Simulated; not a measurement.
Structure of amorphous Hf20O41 on silicon (110) (periodic cell): The frame is taken from a snapshot of dynamics held at 1300 K (mean kinetic temperature of the stretch 1282 K), run with the CHGNet potential and a short-range wall. O atoms were pushed apart under 1.9 Å during the dynamics, to hinder bonds among them. The film was packed at a set density and make-up, and crystal atoms are held in the hot stages. The stretch lasted under a few ps.

```
CELL_PARAMETERS angstrom
     10.94000     0.00000     0.00000
      0.00000     7.73575     0.00000
      0.00000     0.00000    23.85837
ATOMIC_POSITIONS crystal
  Si 0.35153 0.01337 0.02662
  Si 0.90515 0.31962 0.05230
  Si 0.35196 0.51055 0.02237
  Si 0.92562 0.78442 0.01450
  Si 0.82022 0.03697 0.00559
  Si 0.47039 0.25432 0.02384
  Si 0.82142 0.53205 0.98794
  Si 0.48845 0.71306 0.01443
  Si 0.20610 0.98320 0.10430
  Si 0.11781 0.24082 0.08620
  Si 0.20760 0.48192 0.10436
  Si 0.07290 0.72898 0.08541
  Si 0.74705 0.98408 0.09440
  Si 0.60987 0.22087 0.09832
  Si 0.72943 0.46079 0.08216
  Si 0.63394 0.73048 0.08792
  Si 0.37500 0.00000 0.17469
  Si 0.00000 0.25000 0.17469
  Si 0.37500 0.50000 0.17469
  Si 0.00000 0.75000 0.17469
  Si 0.87500 0.00000 0.17469
  Si 0.50000 0.25000 0.17469
  Si 0.87500 0.50000 0.17469
  Si 0.50000 0.75000 0.17469
  Si 0.25000 0.00000 0.25575
  Si 0.12500 0.25000 0.25575
  Si 0.25000 0.50000 0.25575
  Si 0.12500 0.75000 0.25575
  Si 0.75000 0.00000 0.25575
  Si 0.62500 0.25000 0.25575
  Si 0.75000 0.50000 0.25575
  Si 0.62500 0.75000 0.25575
  Si 0.37500 0.00000 0.33681
  Si 0.00000 0.25000 0.33681
  Si 0.37500 0.50000 0.33681
  Si 0.00000 0.75000 0.33681
  Si 0.87500 0.00000 0.33681
  Si 0.50000 0.25000 0.33681
  Si 0.87500 0.50000 0.33681
  Si 0.50000 0.75000 0.33681
  Si 0.23855 0.04445 0.41428
  Si 0.09757 0.24156 0.42053
  Si 0.23652 0.46958 0.42036
  Si 0.12786 0.75117 0.42170
  Si 0.76121 0.02569 0.42166
  Si 0.62592 0.26352 0.41285
  Si 0.75667 0.54028 0.42654
  Si 0.63593 0.80571 0.41071
  Si 0.36129 0.97929 0.50470
  Si 0.01930 0.29125 0.50550
  Si 0.37383 0.50782 0.50360
  Si 0.92857 0.80707 0.44677
  Si 0.90311 0.02426 0.51504
  Si 0.48482 0.21945 0.48035
  Si 0.90023 0.54631 0.49841
  Si 0.51846 0.76712 0.48959
  Hf 0.66206 0.19792 0.61113
  Hf 0.92461 0.02970 0.64070
  Hf 0.80523 0.52470 0.84275
  Hf 0.17628 0.78471 0.59068
  Hf 0.41649 0.37833 0.90139
  Hf 0.83743 0.01501 0.80409
  Hf 0.38406 0.54027 0.66874
  Hf 0.71780 0.17242 0.91322
  Hf 0.93322 0.54407 0.63531
  Hf 0.34165 0.65010 0.78926
  Hf 0.31080 0.15781 0.78933
  Hf 0.07279 0.07997 0.89862
  Hf 0.17056 0.31749 0.59005
  Hf 0.64262 0.73814 0.72896
  Hf 0.64331 0.74731 0.58990
  Hf 0.30935 0.79289 0.90820
  Hf 0.11831 0.46565 0.90161
  Hf 0.37058 0.03347 0.65433
  Hf 0.59334 0.25797 0.76283
  Hf 0.06956 0.90077 0.74451
  O  0.74767 0.29295 0.82842
  O  0.00155 0.95196 0.82659
  O  0.46472 0.20809 0.83646
  O  0.28973 0.46220 0.96003
  O  0.55667 0.25595 0.54832
  O  0.09233 0.01290 0.61379
  O  0.55551 0.97088 0.62517
  O  0.52806 0.56823 0.62291
  O  0.98348 0.48316 0.84627
  O  0.34093 0.41615 0.75278
  O  0.11277 0.24976 0.95916
  O  0.30536 0.89745 0.83296
  O  0.05988 0.59002 0.56765
  O  0.59758 0.27014 0.68677
  O  0.90349 0.13286 0.92193
  O  0.28947 0.52631 0.56295
  O  0.05539 0.36395 0.65061
  O  0.12973 0.76625 0.91644
  O  0.68439 0.00305 0.74575
  O  0.80688 0.76375 0.78726
  O  0.33368 0.27085 0.63692
  O  0.18325 0.10230 0.73589
  O  0.99787 0.73649 0.67812
  O  0.92933 0.07720 0.72236
  O  0.68519 0.98834 0.86101
  O  0.73942 0.67295 0.65627
  O  0.77030 0.01354 0.57767
  O  0.17818 0.69439 0.76901
  O  0.46035 0.69066 0.72801
  O  0.77300 0.48839 0.91987
  O  0.30868 0.99089 0.95906
  O  0.29949 0.75397 0.65877
  O  0.18614 0.20312 0.85144
  O  0.81977 0.29161 0.62659
  O  0.46011 0.64655 0.87198
  O  0.83530 0.61777 0.55577
  O  0.56620 0.26064 0.95211
  O  0.27918 0.51279 0.85110
  O  0.44020 0.06688 0.73256
  O  0.30999 0.94241 0.57213
  O  0.65983 0.50589 0.77372
```

Method: PBE, scalar-relativistic without spin-orbit coupling (plane waves to 420 eV, PAW). Sampling: a 1×2×1 Γ-centred mesh; Fermi-Dirac width 0.1 eV; no spin polarisation.

**Question.** What static pressure (without the ions' kinetic part) does the frame have on this sampling and cutoff?

**Answer.** 0.27 GPa

**Question.** Give the DFT forces beside those of the CHGNet potential, and the mean absolute difference of the components.

**Answer.** 
| atom | Fx | Fy | Fz | Fx CHGNet | Fy CHGNet | Fz CHGNet |
|---|---|---|---|---|---|---|
| Si1 | 0.35 | -2.06 | -0.18 | 0.32 | -1.68 | -0.44 |
| Si2 | 0.99 | -1.23 | -1.66 | 0.34 | -1.23 | -0.95 |
| Si3 | -0.51 | -1.48 | 2.29 | -0.73 | -1.24 | 1.30 |
| Si4 | 0.15 | -0.54 | -0.31 | 0.54 | -0.39 | -0.09 |
| Si5 | 0.32 | 1.18 | 0.53 | 0.56 | 0.97 | 0.61 |
| Si6 | 1.58 | 0.17 | -0.22 | 1.14 | 0.18 | -0.63 |
| Si7 | 0.61 | -0.24 | 0.77 | 0.22 | 0.09 | 0.07 |
| Si8 | 0.64 | 2.65 | -0.32 | 0.42 | 2.23 | 0.12 |
| Si9 | 1.49 | -0.87 | -1.05 | 0.84 | -0.56 | -0.59 |
| Si10 | -2.73 | -0.60 | 0.23 | -1.95 | -0.74 | -0.12 |
| Si11 | 2.06 | 2.19 | -0.72 | 1.52 | 2.03 | -0.56 |
| Si12 | 1.14 | 0.23 | 0.21 | 0.78 | 0.29 | 0.01 |
| Si13 | -0.10 | -0.20 | 0.35 | -0.33 | 0.24 | 0.18 |
| Si14 | 0.49 | -0.21 | -1.40 | 0.32 | -0.02 | -1.01 |
| Si15 | 0.85 | 0.89 | 1.24 | 0.39 | 0.49 | 0.75 |
| Si16 | -1.38 | -0.28 | 1.05 | -0.88 | -0.17 | 0.43 |
| Si17 | -0.65 | -0.22 | 0.06 | -0.44 | -0.18 | 0.05 |
| Si18 | -0.04 | 0.12 | -0.28 | -0.09 | -0.08 | -0.08 |
| Si19 | -0.69 | 0.22 | -0.09 | -0.43 | -0.02 | -0.01 |
| Si20 | -0.97 | -0.09 | 0.50 | -0.57 | -0.05 | 0.32 |
| Si21 | -0.10 | -0.12 | 0.13 | 0.00 | -0.05 | 0.05 |
| Si22 | -1.28 | 0.12 | 1.18 | -0.72 | 0.01 | 0.92 |
| Si23 | -0.68 | 0.04 | -0.13 | -0.44 | -0.13 | -0.41 |
| Si24 | 0.39 | -0.22 | -0.95 | 0.19 | -0.10 | -0.43 |
| Si25 | -0.01 | -0.02 | 0.12 | 0.07 | 0.00 | 0.03 |
| Si26 | 0.09 | -0.03 | 0.13 | 0.08 | 0.00 | 0.00 |
| Si27 | 0.06 | 0.02 | 0.07 | 0.07 | 0.00 | 0.07 |
| Si28 | 0.29 | 0.06 | -0.21 | 0.10 | -0.01 | -0.07 |
| Si29 | -0.20 | 0.01 | -0.06 | -0.03 | -0.01 | -0.02 |
| Si30 | 0.02 | 0.03 | 0.13 | 0.08 | 0.01 | 0.00 |
| Si31 | -0.06 | -0.05 | 0.01 | 0.02 | 0.01 | 0.02 |
| Si32 | -0.17 | 0.02 | -0.09 | 0.00 | -0.02 | -0.06 |
| Si33 | -0.05 | 0.38 | 0.05 | -0.21 | 0.22 | 0.01 |
| Si34 | -0.76 | -0.01 | -0.82 | -0.56 | 0.06 | -0.58 |
| Si35 | -0.40 | -0.35 | 0.77 | -0.28 | -0.23 | 0.32 |
| Si36 | 0.15 | -0.15 | 0.21 | 0.32 | -0.11 | -0.03 |
| Si37 | 0.03 | 0.22 | -0.10 | 0.00 | 0.22 | -0.05 |
| Si38 | -0.30 | 0.00 | -0.87 | -0.15 | 0.09 | -0.58 |
| Si39 | -0.35 | 0.22 | 0.74 | -0.18 | 0.15 | 0.26 |
| Si40 | -0.07 | 0.31 | -0.13 | -0.06 | 0.22 | -0.10 |
| Si41 | 1.50 | -3.55 | 1.05 | 1.17 | -2.70 | 0.53 |
| Si42 | -0.22 | 1.20 | -0.45 | 0.00 | 0.99 | -0.29 |
| Si43 | 0.94 | 1.78 | 0.19 | 0.46 | 1.45 | 0.16 |
| Si44 | 0.76 | 0.51 | -0.84 | 0.44 | 0.29 | -0.60 |
| Si45 | 1.14 | 1.33 | 0.48 | 0.84 | 0.90 | 0.34 |
| Si46 | 0.97 | 1.02 | -0.07 | 0.90 | 0.38 | 0.30 |
| Si47 | -0.89 | -0.70 | -1.33 | -0.64 | -0.46 | -1.09 |
| Si48 | -0.84 | -2.50 | -0.06 | -0.41 | -1.47 | 0.14 |
| Si49 | 0.65 | -0.04 | -2.28 | 0.51 | -0.07 | -1.13 |
| Si50 | -1.12 | -0.64 | 0.33 | -0.99 | -1.04 | 0.42 |
| Si51 | 0.62 | -0.40 | -2.43 | 0.46 | -0.11 | -1.11 |
| Si52 | 0.70 | -0.45 | 0.60 | 0.22 | -0.19 | 0.83 |
| Si53 | -0.91 | 0.11 | -0.84 | -0.73 | 0.68 | -0.41 |
| Si54 | -0.40 | 1.58 | 3.79 | -0.06 | 1.05 | 2.97 |
| Si55 | 0.12 | 0.13 | -0.94 | 0.20 | -0.09 | 0.01 |
| Si56 | -1.21 | -0.84 | 1.08 | -0.80 | -0.58 | 0.97 |
| Hf57 | -3.12 | 0.52 | -1.19 | -2.07 | 0.08 | -0.15 |
| Hf58 | -1.66 | 1.78 | -1.22 | -1.25 | 1.70 | -1.31 |
| Hf59 | 0.90 | 2.41 | -3.18 | 0.84 | 2.20 | -2.42 |
| Hf60 | -1.86 | -2.33 | 0.52 | -1.04 | -1.51 | 0.05 |
| Hf61 | 1.72 | 2.20 | -0.44 | 1.40 | 1.50 | -0.51 |
| Hf62 | -4.73 | 0.01 | -0.31 | -4.38 | -0.45 | -0.48 |
| Hf63 | 0.08 | -3.76 | -1.41 | 0.32 | -2.64 | -0.83 |
| Hf64 | 0.28 | -0.48 | 0.30 | 0.09 | -0.15 | -0.15 |
| Hf65 | -1.96 | -0.82 | -3.03 | -1.51 | -0.99 | -2.42 |
| Hf66 | -0.26 | 1.62 | 2.46 | -0.05 | 1.29 | 2.03 |
| Hf67 | 0.20 | -0.04 | 0.39 | 0.50 | 0.03 | 0.57 |
| Hf68 | 0.27 | -3.32 | 3.61 | 0.51 | -1.76 | 3.35 |
| Hf69 | -0.13 | 1.64 | 0.67 | -0.23 | 0.83 | -0.20 |
| Hf70 | 2.79 | 0.53 | 1.08 | 2.41 | 0.86 | 0.82 |
| Hf71 | -0.19 | 0.74 | -1.00 | 0.04 | 0.24 | -1.07 |
| Hf72 | 1.52 | -0.56 | 0.46 | 0.47 | -0.53 | -0.27 |
| Hf73 | 1.02 | 0.44 | 0.52 | 0.89 | -0.09 | 0.77 |
| Hf74 | 2.24 | -1.41 | 1.30 | 2.11 | -0.80 | 0.85 |
| Hf75 | -0.01 | -2.35 | 2.58 | 0.32 | -2.13 | 2.36 |
| Hf76 | 1.86 | -1.58 | 1.04 | 1.65 | -1.45 | 0.89 |
| O77 | 0.74 | -2.99 | -0.34 | 0.38 | -2.63 | 0.12 |
| O78 | 1.45 | -0.24 | -1.05 | 0.94 | -0.19 | -0.95 |
| O79 | 0.46 | 1.95 | 0.71 | 0.26 | 1.41 | 0.29 |
| O80 | -0.70 | 1.02 | -2.12 | -0.22 | 0.45 | -1.25 |
| O81 | 0.42 | -0.18 | -1.05 | -0.55 | 0.00 | -1.84 |
| O82 | 1.33 | 0.23 | 0.13 | 0.23 | 0.20 | 0.26 |
| O83 | -0.97 | -1.52 | 0.54 | -1.06 | -1.03 | 0.37 |
| O84 | 0.46 | 1.07 | -0.56 | 0.16 | 0.88 | -0.14 |
| O85 | -0.43 | -0.16 | 0.53 | -0.13 | -0.14 | 0.37 |
| O86 | 1.03 | -1.61 | -1.63 | 0.68 | -1.45 | -1.50 |
| O87 | -0.65 | 1.47 | -2.51 | -0.52 | 1.10 | -2.76 |
| O88 | 0.56 | 1.02 | -0.36 | 0.60 | 0.89 | -0.33 |
| O89 | 0.34 | 0.18 | 1.56 | 0.25 | 0.39 | 1.39 |
| O90 | -0.45 | 1.33 | -2.23 | -0.18 | 1.27 | -2.12 |
| O91 | -0.72 | 0.14 | -2.23 | -1.11 | -0.12 | -1.33 |
| O92 | 0.06 | 0.17 | 0.81 | -0.19 | 0.01 | 0.58 |
| O93 | 0.42 | -0.82 | 0.18 | 0.39 | -0.19 | 0.28 |
| O94 | 0.02 | -1.06 | -0.28 | 0.31 | -0.65 | -0.58 |
| O95 | -0.28 | 0.26 | 0.01 | -0.32 | 0.03 | 0.29 |
| O96 | -0.01 | -1.40 | 0.33 | 0.15 | -1.00 | 0.21 |
| O97 | -0.46 | 0.58 | -0.12 | -0.56 | 0.66 | 0.04 |
| O98 | -0.83 | -2.06 | -1.57 | -0.88 | -1.49 | -1.18 |
| O99 | 0.54 | 2.48 | 0.62 | 0.46 | 1.80 | 0.70 |
| O100 | -0.40 | -0.96 | 0.77 | -0.05 | -0.77 | 0.31 |
| O101 | 1.41 | 0.22 | 0.33 | 1.40 | 0.44 | 0.31 |
| O102 | 1.01 | 0.37 | 2.41 | 0.41 | 0.31 | 1.58 |
| O103 | 1.15 | -2.52 | 0.27 | 1.40 | -2.17 | -0.14 |
| O104 | -2.14 | 1.59 | -1.65 | -2.29 | 1.70 | -1.70 |
| O105 | 2.67 | 1.17 | -0.32 | 2.33 | 0.81 | -0.22 |
| O106 | -0.58 | -0.04 | 1.76 | -0.47 | -0.51 | 1.97 |
| O107 | -0.55 | 0.74 | -0.58 | 0.15 | 0.39 | 0.24 |
| O108 | -1.93 | 2.58 | -0.99 | -1.30 | 1.74 | -0.75 |
| O109 | -0.02 | 1.85 | 0.03 | -0.08 | 1.23 | -0.18 |
| O110 | 3.11 | 1.00 | 1.07 | 2.58 | 0.84 | 0.96 |
| O111 | 0.42 | -1.73 | 0.39 | 0.13 | -0.83 | 0.65 |
| O112 | -2.00 | 0.09 | 2.53 | -1.43 | 0.22 | 1.80 |
| O113 | -2.33 | 0.43 | 0.47 | -1.63 | 0.45 | 0.24 |
| O114 | -3.06 | -2.20 | 3.59 | -2.61 | -2.02 | 3.17 |
| O115 | -0.82 | 0.17 | -0.15 | -0.92 | 0.03 | -0.28 |
| O116 | 1.43 | 1.83 | -1.14 | 1.11 | 1.03 | -0.70 |
| O117 | -0.61 | 1.66 | -0.76 | -0.63 | 1.22 | -0.81 |
(forces in eV/Å)
Mean absolute difference 0.305 eV/Å against an r.m.s. DFT component of 1.25 eV/Å.
